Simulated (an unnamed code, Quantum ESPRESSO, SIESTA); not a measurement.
**Code comparison for Sr₃SbN (Pm-3m, 5 atoms in the cell)**

Self-consistent single point.

```yaml
crystal:
  lattice:
    - [5.19497, 0.00000, 0.00000]
    - [0.00000, 5.19497, 0.00000]
    - [0.00000, 0.00000, 5.19497]
  atoms:
    - { symbol: Sr, position: [0.00000, 0.50000, 0.50000] }
    - { symbol: Sr, position: [0.50000, 0.00000, 0.50000] }
    - { symbol: Sr, position: [0.50000, 0.50000, 0.00000] }
    - { symbol: Sb, position: [0.00000, 0.00000, 0.00000] }
    - { symbol: N, position: [0.50000, 0.50000, 0.50000] }
```

Shared settings, as the unnamed code writes them: kpoints.mp_grid.grid = 5 5 5; magnetization.spin_orbit = true; scf.occupations.method = fermi_dirac; scf.occupations.width = 0.02 eV. Potentials and cutoffs stand in the table.

```
code                                                                                                                                                                         model  pressure (GPa)  gap on the mesh (eV)       cutoff
----------------  ----------------------------------------------------------------------------------------------------------------------------------------------------------------  --------------  --------------------  -----------
Quantum ESPRESSO                                                              PBEsol, spin-orbit coupling, PseudoDojo fully relativistic norm-conserving (PBESOL) pseudopotentials           -1.71                 0.193        85 Ry
SIESTA            GGA PBEsol with spin-orbit coupling, numerical atomic orbitals DZP, PseudoDojo PBEsol fully relativistic norm-conserving potentials (rewritten from UPF to PSML)               –                 0.625  grid 350 Ry
unnamed                                                                                                                   PBEsol with spin-orbit coupling, PAW files made with PBE           -1.76                 0.193      default
```

A dash marks a value that a program does not give, or that is left out as unsure.

The unnamed code's gap is taken between the highest filled and lowest empty band, by counting electrons.

Gaps are read on the mesh.

The spread over the programs that give each value: pressure within 0.05 GPa; gap on the mesh within 0.432 eV.

SIESTA uses small atom-centred bases, whose incompleteness enters pressures, forces and empty levels differently from a plane-wave cutoff. The unnamed code's pressure is given at a fixed set of plane waves, as the other plane-wave codes print theirs; with its correction for the finite basis it is -1.70 GPa.

The starting cell comes from a database of computed structures (which also holds hypothetical and non-ambient phases and stackings), without a prior relaxation at this level.

Left out of this page: Elk (with a known weakness of the program).

Keys are those of the unnamed code.
